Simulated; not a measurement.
Symmetric slabs, relaxed from ideal cuts in 1x1 cells, of elemental solids: work function (eV) by functional, in the program (plane waves, PAW). All structures are PBE's; the other columns are single points with references at the same level. No spin-orbit coupling, Hubbard U or dispersion.

| system | PBE | LDA | PBEsol | RPBE | r2SCAN |
|---|---|---|---|---|---|
| fcc Pt (310), ideal cut with outer spacing 0.63 Å | 5.44 | 5.82 | ___ | 5.28 | 5.50 |
| fcc La (310), ideal cut with outer spacing 0.84 Å | 2.84 | 3.05 | 2.89 | 2.71 | 2.80 |
| hcp Zn (32-51), ideal cut with outer spacing 0.09 Å | 4.09 | 4.40 | 4.19 | 3.95 | 4.17 |
| hcp Zn (32-52), ideal cut with outer spacing 0.17 Å | 4.17 | 4.48 | 4.28 | 4.03 | 4.26 |
| hcp Tl (31-41), ideal cut with outer spacing 0.14 Å | 3.52 | 3.85 | 3.61 | 3.37 | 3.54 |
| beta tin (311), ideal cut with outer spacing 0.41 Å, one of two terminations | 4.20 | 4.45 | 4.27 | 4.09 | ___ |
| beta tin (311), ideal cut with outer spacing 0.41 Å, the other termination | 4.03 | 4.30 | 4.11 | 3.92 | 4.14 |
| hcp Zn (31-41), ideal cut with outer spacing 0.10 Å | 4.17 | 4.48 | 4.27 | 4.04 | 4.28 |
| beta tin (332), ideal cut with outer spacing 1.06 Å | 4.03 | 4.29 | 4.10 | 3.92 | 4.15 |
| fcc Au (322), ideal cut with outer spacing 0.50 Å | 5.14 | 5.56 | ___ | ___ | 5.15 |
| hcp Zn (22-43), ideal cut with outer spacing 0.31 Å | 4.09 | 4.40 | 4.20 | 3.95 | 4.18 |

Q: Fill in the missing entries.

A: 
- fcc Pt (310), ideal cut with outer spacing 0.63 Å, PBEsol: 5.56
- beta tin (311), ideal cut with outer spacing 0.41 Å, one of two terminations (PBE 4.20), r2SCAN: 4.35
- fcc Au (322), ideal cut with outer spacing 0.50 Å, PBEsol: 5.28
- fcc Au (322), ideal cut with outer spacing 0.50 Å, RPBE: 4.96

The rows are a random draw from the class, without slabs that broke up, higher cuts of a face and adsorbates that left their site. Mean shift from PBE over these rows: LDA 0.30 eV (from 0.21 to 0.42, 11 rows); PBEsol 0.09 eV (from 0.05 to 0.13, 11 rows); RPBE -0.14 eV (from -0.18 to -0.11, 11 rows); r2SCAN 0.07 eV (from -0.03 to 0.15, 11 rows).

The program is a quantum-chemistry and plane-wave code.
